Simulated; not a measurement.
**Surface energy of the P(010) slab, the mean of its two faces: levels of theory**

We look at the surface energy of the P(010) slab, the mean of its two faces. Reaction: 8 P (black phosphorus) → cell A.

A: a slab of P (black phosphorus, Cmce) cut along (010), 8 atoms, rectangular cell of 3.32 × 4.16 Å (13.8 Å²), symmetry Pbcm within 0.02 Å, 7.2 Å thick under 16 Å of vacuum, in-plane vectors held at the crystal's; planes from bottom to top: P2 × 4, in two layers with no bond between them; all atoms within 0.5 Å of the crystal's sites, in a cell too small to show a reconstruction; spin state with PBE: run without spin.

Method: PAW, neutral cells at 0 K with nuclei at rest, on structures from PBE+D3(BJ). The program runs with its PAW set soft_1. Other levels take these structures. HSE06 runs on coarser k-point meshes, mended by the PBE difference between the two meshes. The lattices are those relaxed with PBE+D3(BJ), so at other levels the solids can be strained, which adds to the spread. Space groups of crystals are read within 0.01 Å. The state moves with the level: P (black phosphorus) is free of partly filled levels with HSE06+D3(BJ) but metallic or partly filled with PBE.

| Level | value (J/m²) |
|---|---|
| PBE+D3(BJ) | 0.35 |
| LDA | 0.22 |
| PBEsol | 0.14 |
| RPBE | ___ |
| HSE06+D3(BJ) | 0.43 |

### Question
Some entries are withheld; supply them.

### Answer

- RPBE, value (J/m²): -0.10

The levels shown span 0.53 J/m², from RPBE (-0.10) to HSE06+D3(BJ) (0.43). They disagree on the sign.

Rough cost of one single point on cell A, against PBEsol's on the same shared machine and with each level's own mesh and cutoff: HSE06 about 10 times (HSE06 on a 5×4×1 mesh, the others on 9×7×1).
